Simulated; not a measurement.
Output of an unnamed-code run (abridged):

```
WARN dft: RAYON_NUM_THREADS=1 ignored (pool sized by the plan → 1); use --threads N
Pseudopotentials: kind: paw
Pseudopotential: Cs, paw, valence charge 9
Pseudopotential: Au, paw, valence charge 19
Crystal: 2 atoms, lattice volume = 79.744 Å³
Basis set: ecut = 420 eV, 1551 PW (Γ)
Bands: 18, of which v1, the nominal top of the filled ones, is band 14 counted from 1 (13 counted from 0)
Symmetry: 48 space group operations
Space group: Pm-3m (ITA 221), of the structure as read, at distance tolerance 4.3e-5 Å
k-points: 20 of 216
PAW frozen core: Cs, regenerated for the run's functional, and the local potential with it
PAW frozen core: Au, regenerated for the run's functional, and the local potential with it
Initial density: superposition of atomic densities (neutral atoms: chi_scale 0, normalization atom), corrected by the library's trained network
Initial wavefunctions: pseudopotential atomic-orbital guess
Eigensolver: davidson
Functional: x = slater, c = lda
SCF iter   1: F=—  HF=-18370.073797 eV  |F-HF|=—  |Δ(HF+E_count)|=         —  Δρ=3.61e-3  dr2=1.06e-2  ethr=1.77e-3  ⟨swp⟩=6.3  Hψ=1893  notcnv=0
all-band conjugate gradients solve this SCF's bands
preconditioner: auto → Resta (q_TF=auto, 2.292 Å⁻¹)
SCF iter   2: F=—  HF=-18370.072068 eV  |F-HF|=—  |Δ(HF+E_count)|=   1.73e-3  Δρ=1.82e-3  dr2=1.90e-3  ethr=3.80e-5  ⟨swp⟩=2.2  Hψ=699  notcnv=0
SCF iter   3: F=—  HF=-18370.071603 eV  |F-HF|=—  |Δ(HF+E_count)|=   4.64e-4  Δρ=4.61e-4  dr2=1.97e-4  ethr=6.79e-6  ⟨swp⟩=2.1  Hψ=642  notcnv=0
SCF iter   4: F=—  HF=-18370.071595 eV  |F-HF|=—  |Δ(HF+E_count)|=   8.01e-6  Δρ=1.22e-4  dr2=1.25e-5  ethr=7.05e-7  ⟨swp⟩=2.1  Hψ=443  notcnv=0
SCF iter   5: F=—  HF=-18370.071596 eV  |F-HF|=—  |Δ(HF+E_count)|=   8.26e-7  Δρ=1.98e-5  dr2=3.58e-7  ethr=4.47e-8  ⟨swp⟩=2.1  Hψ=516  notcnv=0
SCF iter   6: F=-18370.071596 eV  HF=-18370.071596 eV  |F-HF|=3.49e-10  |Δ(HF+E_count)|=   1.15e-7  Δρ=4.04e-6  dr2=1.16e-8  ethr=3.57e-10  ⟨swp⟩=5.8  Hψ=1532  notcnv=0
SCF 1 converged in 6 iterations: F = -18370.071596 eV  dr2 = 1.16e-8
SCF converged after 6 iterations
Free energy (F): -18370.071596 eV
Harris-Foulkes:  -18370.071596 eV  (|F-HF|=3.49e-10)
Internal energy: -18370.071596 eV  (E = F + TS)
E sigma→0 (E₀):  -18370.071596 eV
Fermi energy:    6.764982 eV
--- Per-component energies (eV) ---
  E_band       = -474.500311
  E_kinetic    = 750.327648
  E_local      = -3359.368273  (includes V_loc(G=0)·N_el)
  E_nonlocal   = 113.358735
  E_hartree    = 1407.454698
  E_xc         = -398.713128
  E_vxc        = -400.564068  (∫ρ·V_xc dr)
  E_paw        = -14327.430312  (= ΣΔE_a)
  E_vpaw       = -393.161052  (= ΣTr[D̂ρ^β])
  E_aug_tail   = 0.001301  (compensation charges beyond the density's cutoff)
  E_ewald      = -2556.495539
  E_core_change = 0.793274  (= ΣΔE_core)
  E_smearing   = -0.000000  (= −TS)
  E_closure    = 0.000000  (closes the sum)
  Σ components = -18370.071596   (vs F -18370.071596, Δ=0.00e0)
--- Forces (eV/Å), atoms counted from 1 ---
  atom   1  Cs    -0.00000000     0.00000000     0.00000000
  atom   2  Au     0.00000000    -0.00000000    -0.00000000
  max |Σ_I F_I| component: 1.13e-28 eV/Å
--- Stress (GPa, compression-positive) ---
       -2.395036       0.000000       0.000000
        0.000000      -2.395036      -0.000000
       -0.000000      -0.000000      -2.395036
  P = ⅓ Tr σ = -2.3950 GPa (-23.950 kbar)
  The stress holds the Pulay correction. Without it, at fixed plane waves, as pw.x and ABINIT print it: P = -2.4007 GPa
--- Band table (eV; the first three rows and the last of 20) ---
  k-point 0: bands = ["-97.2799", "-48.6026", "-48.6026", "-48.6026", "-15.0514", "-1.5563", "-1.5563", "-1.5563", "3.3366", "3.9663", "3.9663", "4.3553", "4.3553", "4.3553", "10.3378", "10.3378", "12.6846", "12.6846"]
  k-point 1: bands = ["-97.2799", "-48.6027", "-48.6026", "-48.6026", "-15.0394", "-1.7810", "-1.5445", "-1.5445", "3.7058", "3.9893", "4.0711", "4.3574", "4.3574", "4.3627", "9.9943", "10.3372", "11.9916", "11.9916"]
  k-point 2: bands = ["-97.2799", "-48.6028", "-48.6025", "-48.6025", "-15.0151", "-2.1728", "-1.5209", "-1.5209", "4.0361", "4.2218", "4.3643", "4.3643", "4.3775", "4.6555", "8.3742", "10.3357", "11.1346", "11.1346"]
  k-point 19: bands = ["-97.2799", "-48.6029", "-48.6029", "-48.6029", "-14.9157", "-2.0588", "-2.0588", "-2.0588", "4.3650", "4.3650", "4.3650", "4.5782", "4.5782", "6.3103", "7.9542", "7.9542", "7.9542", "15.0481"]
```

The structure:

```
CELL_PARAMETERS angstrom
      4.30426     0.00000     0.00000
      0.00000     4.30426     0.00000
      0.00000     0.00000     4.30426
ATOMIC_POSITIONS crystal
  Cs 0.00000 0.00000 0.00000
  Au 0.50000 0.50000 0.50000
```

Q: What input produced this log?

A: Other spellings and defaults could give the same log, and not every line can be read from it. The input that was run (DFT, LDA (PW92), plane waves, default PAW files made with PBE):

Unnamed-code input:
```yaml
crystal:
  lattice:
    - [4.304264, 0.000000, 0.000000]
    - [0.000000, 4.304264, 0.000000]
    - [0.000000, 0.000000, 4.304264]
  atoms:
    - { symbol: Cs, position_ang: [0.000000, 0.000000, 0.000000] }
    - { symbol: Au, position_ang: [2.152132, 2.152132, 2.152132] }
basis:
  ecutwfc: 420.0
kpoints:
  mp_grid: { grid: [6, 6, 6] }
hamiltonian:
  xc: lda
  pseudopotentials: { kind: paw }
scf:
  occupations: { method: fermi_dirac, width: 0.02 }
output:
  forces: true
  eigenvalues: true
  stress: true
```

The starting cell comes from a database of computed structures (which also holds hypothetical and non-ambient phases and stackings), without a prior relaxation at this level. Its lattice was rescaled by up to half a per cent. Spin-orbit coupling is off. The unnamed code's pressure includes its estimate of the finite-basis (Pulay) stress.

The unnamed code is a first-principles code.
